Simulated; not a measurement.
Start of a relaxation of WSe2 on MoSe2 (MoSe2 trigonal-prismatic (1H); WSe2 trigonal-prismatic (1H); facing Se atop Se, which symmetry holds and which is mostly a maximum against sliding; layers strained to one cell):

```yaml
crystal:
  lattice:
    - [3.28228, 0.00000, 0.00000]
    - [-1.64114, 2.84254, 0.00000]
    - [0.00000, 0.00000, 27.80000]
  atoms:
    - { symbol: Se, position: [0.66667, 0.33333, 0.32374] }
    - { symbol: Mo, position: [0.33333, 0.66667, 0.38381] }
    - { symbol: Se, position: [0.66667, 0.33333, 0.44388] }
    - { symbol: Se, position: [0.66667, 0.33333, 0.55540] }
    - { symbol: W, position: [0.33333, 0.66667, 0.61583] }
    - { symbol: Se, position: [0.66667, 0.33333, 0.67626] }
```

The numbers are results of PBE+D3(BJ) (plane waves to 420 eV, PAW), not measurements. No spin–orbit coupling; the runs are not spin-polarised. Its k-point mesh 12×12×1, Fermi–Dirac width 0.01 eV. A dipole correction is on.

Held fixed: the whole cell; free forces relaxed under 0.012 eV/Å.

**Question.** What does it relax into, and how much energy is released?

**Answer.** The energy falls by 0.133 eV, and the end has space group P3m1, which the start had and the run cannot lower; the largest move of an atom within the cell is 0.290 Å (Se6).

```yaml
crystal:
  lattice:
    - [3.28228, 0.00000, 0.00000]
    - [-1.64114, 2.84254, 0.00000]
    - [0.00000, 0.00000, 27.80000]
  atoms:
    - { symbol: Se, position: [0.66667, 0.33333, 0.31335] }
    - { symbol: Mo, position: [0.33333, 0.66667, 0.37359] }
    - { symbol: Se, position: [0.66667, 0.33333, 0.43380] }
    - { symbol: Se, position: [0.66667, 0.33333, 0.56544] }
    - { symbol: W, position: [0.33333, 0.66667, 0.62605] }
    - { symbol: Se, position: [0.66667, 0.33333, 0.68668] }
```
